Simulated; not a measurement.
## Band gap (eV)

Cell A: In2O3 (bixbyite, Ia-3), 40 atoms in the cell, k-point mesh 5×5×5 on the run's own vectors. Conventional cell: a = 10.2861 Å, b = 10.2861 Å, c = 10.2861 Å, α = 90.00°, β = 90.00°, γ = 90.00°.

Cell B: ZnO (wurtzite, P6₃mc), 4 atoms in the cell, k-point mesh 12×12×8 on the run's own vectors. Conventional cell: a = b = 3.2794 Å, c = 5.2936 Å, α = β = 90.00°, γ = 120.00°.

Computed with an electronic-structure code (plane waves, PAW), the program's default PAW set, cutoff 420 eV, 500 eV for r2SCAN. The structures are at rest with PBE; other levels are single points on them. HSE06 runs on coarser k-point meshes, which give the PBE gaps of the finer ones within 0.03 eV. Neutral cells; Fermi-Dirac smearing of at most 0.05 eV in the solids, energies taken to zero width. The lattices are those relaxed with PBE, so at other levels the solids can be strained, which adds to the spread. Larger cells are relaxed from a start prepared with the learned potential CHGNet, on a coarser mesh till forces fall under 0.03 eV/Å, which some starts already meet. The structures are the rest points that the relaxations reached, not proven lowest. Spin-orbit coupling is left out. A dispersion term ran beside these levels; it doesn't touch the electrons. Gaps are highest filled to lowest empty Kohn-Sham level on the run's k-point mesh, states of defects and surfaces included; edges off the mesh make the true gap smaller, and under 0.08 eV counts as none.

```json
[
 {"system": "A", "PBE": "0.94", "r2SCAN": "1.44", "HSE06": "?"},
 {"system": "B", "PBE": "0.74 (direct)", "r2SCAN": "1.17 (direct)", "HSE06": "2.43"}
]
```

Problem. Fill in the missing entries.

Solution. 
- A, HSE06: 2.36

The program is a code for electronic structure.
